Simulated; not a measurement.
The slab is alpha-Al2O3(0001), fully hydroxylated, (sqrt3 x sqrt3)R30 cell, 3 oxygen layers, lowest OH layer fixed; cell 8.3 x 8.3 Å at 120°; about 4 Å thick over the host's atoms, 18 atoms held. These are PBE-D3(BJ) (plane waves to 420 eV, PAW) values and carry that method's errors. Sampling: 1x1x1 k points. The slab states were run without spin polarisation. No Hubbard U. Results hold for this slab, coverage and mesh. Energies are static: no zero-point or thermal part. Each state was relaxed from one prepared geometry.

One H2O a cell is brought to the surface left by an earlier step (NbCl5 exchanges a ligand with a surface O-H group and HCl forms), after HCl has left. Relaxed result near the molecule:

```csv
atom,x (Å),y (Å),z (Å)
O(0),-6.389,5.424,6.185
O(1),-1.775,2.830,6.265
O(3),-3.847,4.145,6.349
O(5),-1.579,0.048,6.125
O(6),-1.625,5.449,6.074
O(7),-3.974,1.531,6.285
O(8),-6.453,2.810,6.122
H(48),-6.276,5.204,7.133
H(49),-0.818,2.822,6.480
H(52),-5.933,0.265,7.049
H(53),-1.483,0.230,7.082
H(54),-1.651,5.229,7.029
H(55),-4.665,2.124,5.907
H(56),-6.531,2.830,7.093
Nb(a0),-3.556,3.100,7.918
Cl(a1),-1.784,4.466,8.857
Cl(a3),-5.439,1.791,8.736
Cl(a4),-4.976,4.861,8.874
Cl(a5),-2.173,1.240,8.780
O(b0),-3.584,2.969,10.558
H(b1),-3.523,3.907,10.814
H(b2),-2.711,2.580,10.753
```

What is the adsorption energy against the free H2O and the slab before, and how much of it is dispersion?

-0.17 eV (negative: bound); the D3 term gives -0.16 eV of it. Its closest contacts to the rest of the cell: H(b2)...Cl(a5) 2.44 Å, H(b1)...Cl(a4) 2.61 Å, O(b0)...Nb(a0) 2.64 Å.

Here NbCl5 is the monomer.
